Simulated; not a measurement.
**Rh: response to strain**

Consider Rh in the fcc (Cu type) structure (space group Fm-3m, No. 225; a = 3.832 Å; relaxed with 0.1 eV smearing). Axes: x, y, z lie along the cube axes.

Strains are applied to the cell and any free atomic positions relax; under biaxial strain the out-of-plane vector relaxes too; under stress the whole cell relaxes.

Calculations: PBE (PAW; 420 eV plane waves; no spin-orbit coupling), earlier PAW set.

Notes on the quantities. energy relative to the base: free energy F.

```tsv
variant	volume per atom	energy relative to the base	space group
base	14.07 Å³	0 meV/atom	Fm-3m (No. 225)
biaxial strain +1.29 %, plane normal [001], relaxed out of plane	14.27 Å³	?	I4/mmm (No. 139)
biaxial strain +0.38 %, plane normal [110], relaxed out of plane	14.14 Å³	+0.7 meV/atom	Immm (No. 71)
biaxial strain +3.46 %, plane normal [110], relaxed out of plane	14.79 Å³	+51 meV/atom	Immm (No. 71)
isotropic strain −3.78 %	12.53 Å³	+169 meV/atom	Fm-3m (No. 225)
uniaxial strain ε_xx = +3.38 %	14.54 Å³	+19 meV/atom	I4/mmm (No. 139)
uniaxial strain ε_yy = −3.88 %	13.52 Å³	?	I4/mmm (No. 139)
uniaxial strain ε_zz = −1.27 %	13.89 Å³	+2.9 meV/atom	I4/mmm (No. 139)
tensor shear ε_xz = +1.97 %	14.06 Å³	+12 meV/atom	Immm (No. 71)
uniaxial stress, 2 GPa compression along z	14.03 Å³	+0.6 meV/atom	I4/mmm (No. 139)
```

### Question
What belongs in the blanks?

### Answer

- biaxial strain +1.29 %, plane normal [001], relaxed out of plane, energy relative to the base: +5.9 meV/atom
- uniaxial strain ε_yy = −3.88 %, energy relative to the base: +29 meV/atom

A biaxial case was relaxed in a doubled cell and then solved in the primitive one. Beyond what the load breaks, stability against distortions was not tested. All final runs are without spin polarisation. Rh lies near a magnetic instability that expansion can trigger; it was not tested.
